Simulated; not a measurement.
## Pressure series in Mg2Si

Base system: Mg₂Si (space group Fm-3m, No. 225; a = 6.3381 Å).

Cell and atoms are relaxed at each pressure.

The values are results of an electronic-structure code, r2SCAN, PAW, cutoff 500 eV, no spin-orbit coupling, not measurements.

| pressure (GPa) | volume per atom (Å³/atom) |
|---|---|
| -2 | 22.020 |
| -1 | ? |
| 0 | 21.218 |
| 3 | 20.242 |
| 7 | 19.216 |
| 30 | 15.841 |
| 50 | 14.247 |
| 75 | 12.919 |
| 100 | 11.964 |

Task: Fit the third-order Birch–Murnaghan form P(V) = (3B₀/2)[(V₀/V)^(7/3) − (V₀/V)^(5/3)]·[1 + (3/4)(B₀′ − 4)((V₀/V)^(2/3) − 1)] (squares taken in P) to the rows shown and predict the withheld row.

Result: Least squares on the printed values gives V₀ = 21.214 Å³/atom, B₀ = 58.9 GPa, B₀′ = 3.8; this predicts 21.590 Å³/atom, and the run gives 21.601 Å³/atom, 0.011 higher.

A case with no gap was solved on a k-mesh chosen for an insulator, which is coarse for it. Load acts through the strain it causes; cell and atoms are relaxed under it. No phonon test of stability was made. Competing high-pressure phases were not computed. The final runs are not spin-polarised.
